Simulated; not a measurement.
Defect: interstitial H in Nb2O5 (C2/c), charge state +1. Computed with PBE, PAW (plane waves to 420 eV).

112-site cell at the relaxed PBE lattice, the Γ point alone, smearing 0.01 eV, spin-restricted, no finite-size correction. No zero-point or tunnelling terms. The charge state is imposed; whether it is stable for some Fermi level was not computed. Sites that were not tried may lie lower. The start lies 0.083 eV above the lowest site run (PBE).

Image 4 of the converged band (H moves alone to another site), 0.28 eV above the start, with the true forces in eV/Å:

```xyz
113
Lattice="12.880 0.000 0.079 0.000 9.891 0.000 -2.743 0.000 10.947" Properties=species:S:1:pos:R:3:forces:R:3 pbc="T T T"
Nb     4.278     3.670     1.327   -0.0048   -0.0140    0.0094
Nb     2.925     3.682     6.801    0.0045    0.0093   -0.0086
Nb     4.285     8.613     1.340   -0.0150    0.0166   -0.0028
Nb     2.905     8.625     6.807    0.0049   -0.0122    0.0118
Nb     0.790     3.735     4.076    0.0121    0.0268    0.0064
Nb    -0.572     3.782     9.565   -0.0330   -0.0439    0.0218
Nb     0.788     8.703     4.084    0.0040   -0.0258    0.0138
Nb    -0.580     8.678     9.570   -0.0011    0.0096    0.0073
Nb     1.455     1.219     1.297    0.0183   -0.0174    0.0601
Nb     0.132     1.223     6.839    0.0410   -0.0024   -0.0042
Nb     1.463     6.134     1.369    0.0222   -0.0012   -0.0118
Nb     0.106     6.147     6.816   -0.0093   -0.0002    0.0260
Nb     3.587     1.262     4.061   -0.0129   -0.0092    0.0082
Nb     2.228     1.265     9.549    0.0020   -0.0021    0.0087
Nb     3.599     6.218     4.072    0.0151   -0.0071   -0.0083
Nb     2.228     6.222     9.540   -0.0251   -0.0108    0.0119
O      2.425     4.567     0.666    0.0255    0.0426    0.0285
O      1.093     4.609     6.151    0.0032   -0.0042    0.0101
O      2.453     9.565     0.686    0.0292   -0.0453   -0.0033
O      1.092     9.562     6.162   -0.0111    0.0130    0.0178
O      2.601     2.804     4.741   -0.0031    0.0015    0.0116
O      1.190     2.785    10.228    0.0580    0.0241    0.0015
O      2.607     7.749     4.754   -0.0050    0.0042    0.0059
O      1.239     7.751    10.231    0.0002   -0.0043    0.0052
O      3.256     2.134     1.969    0.0326    0.0075    0.0392
O      1.924     2.135     7.482   -0.0081   -0.0030   -0.0013
O      3.293     7.078     2.020   -0.0043   -0.0034    0.0119
O      1.923     7.086     7.494    0.0003    0.0027   -0.0005
O      1.770     0.337     3.412    0.0195   -0.0049    0.0531
O      0.402     0.330     8.891    0.0060    0.0083    0.0155
O      1.773     5.279     3.419   -0.0036    0.0024    0.0067
O      0.400     5.301     8.885    0.0078   -0.0148    0.0213
O     -1.030     4.368     4.110   -0.0065    0.0102    0.0061
O     -2.404     4.387     9.583   -0.0016   -0.0060    0.0071
O     -1.033     9.340     4.114   -0.0055   -0.0005    0.0133
O     -2.401     9.303     9.583    0.0118    0.0367    0.0052
O     -0.349     0.563     1.380   -0.0198   -0.0044   -0.0019
O     -1.732     0.569     6.853   -0.0158    0.0064    0.0393
O     -0.350     5.503     1.379   -0.0129    0.0001    0.0035
O     -1.713     5.505     6.838   -0.0002    0.0013    0.0007
O      0.102     2.202     5.334   -0.0104   -0.0073    0.0180
O     -1.429     2.101    10.655    0.2955    0.1611    0.2714
O      0.095     7.169     5.340    0.0027    0.0042    0.0099
O     -1.266     7.148    10.829   -0.0128   -0.0005    0.0018
O      4.974     0.236     0.078    0.0126    0.0027    0.0141
O      3.600     0.243     5.546    0.0064    0.0029    0.0149
O      4.952     5.175     0.064    0.0178    0.0084    0.0140
O      3.611     5.177     5.552   -0.0035    0.0046    0.0029
O      4.274     4.696     2.809    0.0070    0.0090    0.0162
O      2.918     4.705     8.287    0.0068   -0.0009    0.0054
O      4.289     9.656     2.812    0.0030   -0.0030    0.0111
O      2.920     9.651     8.291    0.0022   -0.0008    0.0024
O      0.778     2.745     2.567   -0.0025   -0.0102    0.0323
O     -0.567     2.757     8.068   -0.0219   -0.0151    0.0328
O      0.776     7.672     2.608   -0.0059    0.0090    0.0080
O     -0.592     7.672     8.079    0.0040    0.0013    0.0191
Nb    10.716     1.209     1.463    0.0194   -0.0219    0.0060
Nb     9.371     1.174     6.915    0.0017   -0.0962   -0.2314
Nb    10.717     6.145     1.484    0.0124   -0.0088   -0.0124
Nb     9.360     6.129     6.926   -0.0174   -0.0115    0.0128
Nb     7.212     1.272     4.236   -0.0388    0.0158   -0.0058
Nb     5.854     1.262     9.700   -0.0046   -0.0090    0.0076
Nb     7.224     6.217     4.220   -0.0054   -0.0117    0.0079
Nb     5.835     6.232     9.708   -0.0234    0.0054    0.0039
Nb     7.899     3.673     1.488    0.0006   -0.0092   -0.0011
Nb     6.543     3.675     6.976   -0.0042   -0.0068    0.0092
Nb     7.910     8.626     1.491   -0.0080   -0.0111    0.0004
Nb     6.523     8.606     6.957   -0.0095    0.0017    0.0052
Nb    10.037     3.733     4.213    0.0117    0.0222   -0.0242
Nb     8.633     3.807     9.699   -0.0155   -0.0102    0.0249
Nb    10.045     8.694     4.202    0.0212   -0.0490   -0.0299
Nb     8.661     8.672     9.681   -0.0117    0.0039    0.0099
O      8.894     2.139     0.806   -0.0022    0.0052   -0.0148
O      7.575     2.135     6.340   -0.0129    0.0098   -0.0091
O      8.899     7.089     0.801    0.0001    0.0089    0.0011
O      7.530     7.079     6.281    0.0045    0.0007    0.0010
O      9.070     0.349     4.936    0.0175    0.0190    0.0598
O      7.680     0.327    10.354    0.0041   -0.0010   -0.0055
O      9.050     5.277     4.877    0.0048    0.0007   -0.0042
O      7.678     5.316    10.371    0.0002    0.0120    0.0123
O      9.728     4.611     2.148   -0.0014    0.0004    0.0000
O      8.410     4.551     7.638    0.0057    0.0058   -0.0030
O      9.728     9.559     2.145    0.0017    0.0025    0.0103
O      8.384     9.577     7.597   -0.0045   -0.0303   -0.0177
O      8.217     2.801     3.560   -0.0088   -0.0051   -0.0008
O      6.917     2.779     9.012    0.0071    0.0178   -0.0058
O      8.215     7.751     3.543    0.0039    0.0083   -0.0029
O      6.841     7.755     9.009    0.0042    0.0050   -0.0058
O      5.409     1.911     4.146   -0.0052    0.0157   -0.0018
O      4.045     1.911     9.619    0.0141    0.0019   -0.0045
O      5.411     6.851     4.149   -0.0010    0.0056    0.0036
O      4.037     6.873     9.618    0.0000    0.0011   -0.0073
O      6.090     3.028     1.401    0.0034   -0.0039    0.0056
O      4.735     3.029     6.896    0.0048   -0.0015   -0.0010
O      6.098     7.982     1.418   -0.0013    0.0054   -0.0029
O      4.723     7.975     6.875   -0.0086   -0.0109   -0.0018
O      6.551     4.696     5.492   -0.0003    0.0084   -0.0021
O      5.164     4.708    10.953   -0.0001    0.0079   -0.0072
O      6.537     9.657     5.487    0.0066   -0.0012   -0.0018
O      5.161     9.654    10.951    0.0052    0.0066   -0.0052
O     11.388     2.766     0.233    0.0173    0.0095   -0.0216
O     10.045     2.747     5.737    0.0026   -0.0031   -0.0127
O     11.418     7.674     0.223    0.0054    0.0000    0.0022
O     10.046     7.670     5.683    0.0060    0.0051   -0.0177
O     10.717     2.209     2.965    0.0025    0.0119   -0.0047
O      9.611     2.039     8.690   -0.1165    0.0400   -0.0834
O     10.730     7.169     2.963    0.0043    0.0031    0.0064
O      9.342     7.150     8.411    0.0110    0.0015   -0.0049
O      7.226     0.243     2.759    0.0013    0.0030    0.0089
O      5.857     0.234     8.219    0.0089   -0.0029   -0.0073
O      7.212     5.177     2.745    0.0063    0.0039   -0.0007
O      5.877     5.174     8.237   -0.0019    0.0088    0.0029
H     -2.568     1.838     9.312   -0.3379   -0.1299   -0.5587
```
